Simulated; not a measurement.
Starting geometry of a relaxation of a model of amorphous carbon (C$_{100}$), as a machine-learned potential (CHGNet) left it. It is a model cell: composition and starting density were chosen by hand, and all elements were melted together.

```xyz
100
Lattice="9.8032 0.0000 0.0000 0.0000 9.8032 0.0000 0.0000 0.0000 9.8032" Properties=species:S:1:pos:R:3 pbc="T T T"
C      0.8736     2.9235     3.9037
C      9.6705     4.6894     2.4180
C      0.4763     0.4342     1.0880
C      3.1949     2.8565     6.2538
C      2.9103     3.7105     1.7068
C      7.2209     6.3234     3.9800
C      5.8776     3.1409     0.4877
C      8.9003     4.6175     8.5370
C      9.7805     5.0186     1.0690
C      3.5211     8.0884     4.0520
C      9.3839     4.0996     9.7511
C      7.3466     6.3264     6.9389
C      9.3107     9.0544     7.2627
C      3.3284     2.1778     7.4674
C      9.4514     1.1042     4.3404
C      3.1012     1.7993     3.7882
C      4.2542     1.0930     7.6675
C      0.4250     6.4661     1.1816
C      2.6079     6.9955     9.6178
C      2.8112     0.5320     9.5924
C      9.5590     5.7939     7.9277
C      8.5548     1.4109     6.8473
C      4.1612     8.6182     8.8240
C      0.1749     8.2078     3.3652
C      8.1691     0.6885     9.0304
C      4.2220     6.4004     7.7996
C      9.3396     2.6319     9.7453
C      9.0607     9.5777     1.3596
C      8.7968     8.9028     2.5555
C      7.9877     0.1466     0.4910
C      2.9171     9.2339     3.7184
C      2.9191     4.6397     9.1083
C      6.9041     7.3735     4.7673
C      7.9365     2.1044     9.1120
C      7.9574     4.0069     7.6519
C      0.7197     5.2997     6.9298
C      6.8473     0.6079     2.4898
C      4.1591     4.9414     5.4861
C      9.5449     6.9849     5.6922
C      7.6570     2.5204     7.5194
C      4.2805     3.4120     5.3889
C      0.2909     6.9843     8.7136
C      8.4693     4.3349     2.9997
C      7.0869     0.9672     1.1789
C      6.7966     8.6917     4.2014
C      2.0002     3.5582     6.0035
C      5.7081     9.4904     6.2868
C      0.4344     6.8740     2.6512
C      0.9677     5.2403     4.5344
C      9.3344     7.8480     7.8928
C      8.7664     6.7560     7.0217
C      5.6551     8.1747     6.8163
C      1.0921     6.9340     0.0697
C      3.5114     4.1837     0.6008
C      3.8656     0.2040     8.6687
C      6.0719     1.5138     3.2894
C      1.9306     1.6227     9.4418
C      3.9690     6.9982     4.3591
C      7.3233     5.1414     3.4141
C      7.4574     9.2061     3.0331
C      6.7256     2.8262     3.3097
C      3.2683     8.1589     0.0694
C      1.5718     4.2640     7.1128
C      1.7008     1.7878     3.7549
C      8.1872     3.0249     3.3478
C      4.9852     4.0163     0.9486
C      5.2545     4.6048     2.2697
C      5.4473     0.9394     6.9224
C      0.6255     1.6336     0.2613
C      1.3740     3.9216     4.7200
C      9.2857     2.4035     3.8528
C      6.5088     7.2338     6.1956
C      9.6536     8.1415     4.9470
C      1.4532     9.2979     3.1581
C      5.9344     9.5609     4.8701
C      2.0914     3.8625     8.4018
C      5.1982     0.7165     4.0377
C      4.7367     7.7284     7.8622
C      5.5625     3.2795     6.2961
C      3.2393     6.0324     8.7786
C      8.7543     0.4296     7.8154
C      6.2345     2.2149     6.8345
C      9.3794     9.2300     5.8479
C      1.6068     9.5694     1.6374
C      0.9282     0.6572     3.8416
C      9.0207     0.7738     5.6041
C      7.0285     4.9739     7.1714
C      4.1863     5.0849     3.0170
C      3.3249     3.9442     3.0327
C      0.6005     5.9089     5.6702
C      2.3173     2.4662     8.4220
C      5.7242     4.5488     6.8768
C      2.6302     9.3127     0.7239
C      0.5132     5.6615     3.2701
C      3.7473     0.5848     3.8312
C      6.8001     2.2077     0.3815
C      3.7510     3.0176     3.9862
C      4.2818     5.6731     4.3255
C      6.2694     4.1389     3.1017
C      4.5892     5.4009     6.7712
```

Computed with PBE-D3(BJ), scalar-relativistic without spin-orbit coupling (plane waves to 420 eV, PAW). Sampling: one k-point at (1/4, 1/4, 1/4); Fermi-Dirac width 0.05 eV; no spin polarisation. The cell may change its volume, not its shape.

Neighbours within C-C 1.82 Å count as bonded.

### Question
What does the relaxation do?

### Answer
The energy falls by 91 meV/atom in 46 steps, and the largest force component goes from 2.95 to 0.019 eV/Å. The calculation finished and met its thresholds. The volume changes by +0.9 %, to 950.6 Å³ (the energy change holds a step of up to some meV/atom where a fresh plane-wave basis is taken at the new cell). Stress components of up to 5.1 GPa stay. Mean coordination at one set of cut-offs (metal atoms count anions alone where O, N, F or Cl are present): C 3.02 to 3.04. A later run seeded with moments lost them.

### Question
Which 12 atoms move most, and how (Å, apart from the cell's own change and a common shift)?

### Answer

```
atom     dx     dy     dz
----  -----  -----  -----
C84   -0.11  -0.81  -0.94
C9     0.87  -0.28   0.27
C27    0.72  -0.10   0.42
C5    -0.56   0.54  -0.15
C34   -0.68  -0.17  -0.23
C11    0.46  -0.27   0.16
C74   -0.13   0.04   0.53
C2     0.35  -0.28   0.26
C3     0.14  -0.43  -0.24
C18    0.39  -0.08   0.30
C69    0.39  -0.22   0.18
C64   -0.24   0.13  -0.38
```
